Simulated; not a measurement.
**RbBr: 2 layers**

Base system: RbBr in the rock salt structure (space group Fm-3m, No. 225; a = 7.0177 Å). Axes: x, y, z lie along the cube axes.

Now apply this change: a free-standing slab of 2 layers (4 atoms, 2 a layer) is cut normal to the z axis, with 15 Å of vacuum and the in-plane cell held at bulk.

The values are results of PBE (PAW, no SOC), not measurements. k-mesh 7×7×1 (Γ-centred); smearing 0.05 eV (Fermi–Dirac), for the changed cell.

| quantity | base | changed | shift |
|---|---|---|---|
| layer's space group (with vacuum) | – | P4/nmm (No. 129) | – |
| shortest interatomic distance | 350.9 pm | 345.2 pm | -5.7 pm |
| band gap | 4.19 eV | 4.23 eV | +0.04 eV |
| gap character | – | direct at Γ | – |
| valence-band top at Γ (three highest levels, from the VBM) | 0.00, 0.00, 0.00 eV | 0.00, 0.00, -0.07 eV | – |
| excess energy per area of both faces (slab less bulk energy over the cell's area: twice a surface energy) | – | 0.18 J/m² | – |
| thickness between the outermost nuclei | – | 3.52 Å | – |

Final structure:

```xyz
4
Lattice="4.9623 0.0000 0.0000 0.0000 4.9623 0.0000 0.0000 0.0000 18.5089" Properties=species:S:1:pos:R:3 pbc="T T T"
Rb     1.2406    -1.2406     7.5620
Br     3.7217     1.2406     7.4951
Rb     3.7217    -3.7217    10.9469
Br     6.2029    -1.2406    11.0137
```

Slab and bulk use different k-meshes, which limits the precision of the excess energy. No phonon test of stability was made. Labels are those of the standard path for the cell's own space group.
